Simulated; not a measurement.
Consider the energy change on adding 2 H to slab B from H2 (gas). Reaction: cell B + H2 (gas) → cell A. The sign is products less reactants.

Cell A: a slab of NiSi2 (Fm-3m) cut along (111), 5 atoms, hexagonal cell of 3.85 Å (12.8 Å²), symmetry P-3m1 within 0.02 Å, 4.0 Å thick under 17 Å of vacuum, in-plane vectors held at the crystal's; planes from bottom to top: H | Si | Ni | Si | H; added, foreign or displaced atoms, above the top plane and below the bottom plane: two times H bound to 1 Si at 1.51 Å; against B it holds 2 H more, on a cell with one atom a plane; spin state with PBE: no moments, k-point mesh 9×9×1.
```
CELL_PARAMETERS angstrom
      3.84944     0.00000     0.00000
     -1.92472     3.33372     0.00000
      0.00000     0.00000    20.62335
ATOMIC_POSITIONS crystal
  Ni 0.00000 0.00000 0.50000
  Si 0.33333 0.66667 0.52491
  Si 0.66667 0.33333 0.47509
  H  0.33333 0.66667 0.59797
  H  0.66667 0.33333 0.40203
```

Cell B: a sheet of composition NiSi2 laid out as a (111) plane of NiSi2 (Fm-3m), 3 atoms, hexagonal cell of 3.85 Å (12.8 Å²), symmetry P-3m1 within 0.02 Å, 1.1 Å thick under 16 Å of vacuum, in-plane vectors held at the crystal's; planes from bottom to top: Si | Ni | Si; all atoms within 0.5 Å of the crystal's sites, in a cell too small to show a reconstruction; a model cell; spin state with PBE: no moments, k-point mesh 9×9×1.
```
NiSi2
1.0
    3.84944     0.00000     0.00000
   -1.92472     3.33372     0.00000
    0.00000     0.00000    17.60812
Ni Si
1 2
Cartesian
  0.00000   0.00000   8.80406
  0.00000   2.22248   9.37018
  1.92472   1.11124   8.23794
```

Reference: an isolated H2 molecule (singlet) in a box of 11 × 11 × 13 Å.

Computed with an electronic-structure code (plane waves, PAW), the program's default PAW set, cutoff 420 eV, 500 eV for r2SCAN. The structures are at rest with PBE, within the held lattices; other levels are single points on them. Neutral cells; Fermi-Dirac smearing of at most 0.05 eV in the solids, energies taken to zero width. The lattices are those relaxed with PBE or held as stated, so at other levels the solids can be strained, which adds to the spread. A dispersion term (D3(BJ), or D4 for r2SCAN) was computed beside these levels and is taken off wherever the name lacks it. Nuclei at rest; no vibrational terms. Cells are local rest points, mostly with their start's symmetry. No correction for cell size. Cell A has symmetry P-3m1 within 0.02 Å and got no random move, so less symmetric positions, which may lie lower, weren't tried. Cell B has symmetry P-3m1 within 0.02 Å and got no random move, so less symmetric positions, which may lie lower, weren't tried.

What value does PBE give?

-0.46 eV, for cell B + H2 (gas) → cell A.

List the value at the remaining levels and say how far they part.


```csv
Level,value (eV),less PBE
r2SCAN,-0.63,-0.17
```

The levels shown span 0.17 eV, from r2SCAN (-0.63) to PBE (-0.46).

The program is a first-principles code.
